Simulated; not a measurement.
hcp Be, cell Be96, at 600 K and a fixed volume of 7.90 Å³/atom (total pressure 3.8 GPa in the classical run, on this k-sampling). Method: PBE (plane waves, PAW). k-points: one point, (1/4, 1/4, 1/4). The nuclei were sampled twice by Langevin dynamics: as classical particles (2.7 ps), and as quantum particles by path-integral MD with a ring of 5 beads (1.3 ps). The classical run's thermal shifts were scaled from its mean of 603 K to the target. k_BT = 51.7 meV.

With classical nuclei:

```json
{
 "kinetic energy of the nuclei (meV/atom)": "78",
 "potential energy above the static lattice (meV/atom)": "77 ± 1",
 "pressure above the static lattice's (GPa)": "3.71 ± 0.02",
 "U_iso of Be (mean-square displacement along one axis)": "0.0074 Å²",
 "Be-Be bond: mean and spread (Å)": "2.243, 0.112"
}
```

What do these quantities become with quantum nuclei?


- kinetic energy of the nuclei (meV/atom) = 87
- potential energy above the static lattice (meV/atom) = 87
- pressure above the static lattice's (GPa) = 4.18 ± 0.02
- U_iso of Be (mean-square displacement along one axis) = 0.0079 Å²
- Be-Be bond: mean and spread (Å) = 2.243, 0.117
